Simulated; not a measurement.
A structure of (Ru,Os) alloy cell OsRu (hexagonal close-packed start) off equilibrium:

```xyz
32
Lattice="1.3740 -7.1419 -4.3299 -1.3747 7.1418 -4.3300 6.8741 2.3811 4.3305" Properties=species:S:1:pos:R:3 pbc="T T T"
Os     1.3659    -0.8023    -3.2484
Ru     0.0024     1.5820    -3.2478
Ru     1.3726    -5.5495    -3.2474
Ru     2.7566     6.3489    -3.2460
Os     2.7385     1.5965    -3.2475
Ru     2.7425     1.5849     1.0798
Os     1.3963     3.9806    -3.2610
Os     2.7458    -3.1616    -3.2344
Os    -0.0188     6.3313    -3.2439
Os     6.8943    -0.8087     1.0696
Os     5.4834     1.5855     1.0885
Os     4.1272     3.9683    -3.2367
Ru     4.1164     3.9614     1.0795
Os     4.1472    -0.8125    -3.2539
Ru     5.5074     6.3575     1.0942
Os     5.4846     1.5990    -3.2517
Os     2.7570    -1.5671    -1.0790
Os     1.3614     0.7936    -1.0801
Os     1.3718     0.7946    -5.4155
Ru     4.1350     5.5673    -1.0982
Os     4.1174     0.7892    -1.0884
Os     4.1129     0.7846    -5.4036
Ru     2.7465     3.1668    -1.0844
Ru     4.1291    -3.9716    -1.0834
Ru     2.7529    -1.5787    -5.4113
Ru     0.0120     3.1712    -5.4042
Ru     6.8713     0.7892     3.2407
Ru     5.5037     3.1725    -1.0814
Ru     6.8746    -3.9686    -1.0802
Ru     5.4990    -1.5878    -1.0707
Ru     1.3865    -3.9597    -5.4230
Os     6.8566     0.7972    -1.0703
```

Calculation: PBE (plane waves to 420 eV, PAW). Spin–orbit coupling is left out; the runs are not spin-polarised. Its k-point mesh 5×5×5, Fermi–Dirac width 0.05 eV.

**Question.** What forces act on the atoms (eV/Å, in the order given), and what is the pressure?

**Answer.** 
| atom | Fx | Fy | Fz |
|---|---|---|---|
| Os1 | 0.059 | 0.236 | 0.049 |
| Ru2 | -0.085 | 0.078 | 0.041 |
| Ru3 | 0.020 | -0.051 | -0.038 |
| Ru4 | -0.040 | 0.000 | -0.008 |
| Os5 | 0.000 | -0.194 | -0.024 |
| Ru6 | -0.005 | 0.065 | 0.070 |
| Os7 | -0.221 | -0.093 | 0.143 |
| Os8 | 0.078 | -0.157 | -0.138 |
| Os9 | 0.092 | 0.271 | -0.049 |
| Os10 | -0.140 | 0.149 | 0.151 |
| Os11 | 0.061 | 0.047 | -0.086 |
| Os12 | 0.002 | -0.028 | -0.082 |
| Ru13 | 0.127 | 0.106 | 0.011 |
| Os14 | -0.189 | 0.203 | 0.060 |
| Ru15 | -0.105 | -0.192 | -0.098 |
| Os16 | 0.138 | -0.112 | 0.104 |
| Os17 | -0.037 | -0.186 | -0.021 |
| Os18 | 0.167 | -0.055 | -0.057 |
| Os19 | -0.004 | -0.080 | 0.037 |
| Ru20 | 0.076 | -0.178 | 0.195 |
| Os21 | 0.068 | -0.032 | 0.022 |
| Os22 | 0.126 | 0.028 | -0.065 |
| Ru23 | -0.046 | 0.192 | -0.016 |
| Ru24 | -0.076 | 0.137 | 0.053 |
| Ru25 | 0.021 | -0.113 | -0.016 |
| Ru26 | -0.076 | 0.027 | -0.111 |
| Ru27 | -0.081 | -0.037 | 0.033 |
| Ru28 | -0.086 | 0.106 | 0.056 |
| Ru29 | -0.057 | 0.100 | -0.069 |
| Ru30 | 0.141 | -0.057 | -0.155 |
| Ru31 | 0.012 | -0.099 | 0.123 |
| Os32 | 0.060 | -0.082 | -0.116 |

Pressure: -3.56 GPa.
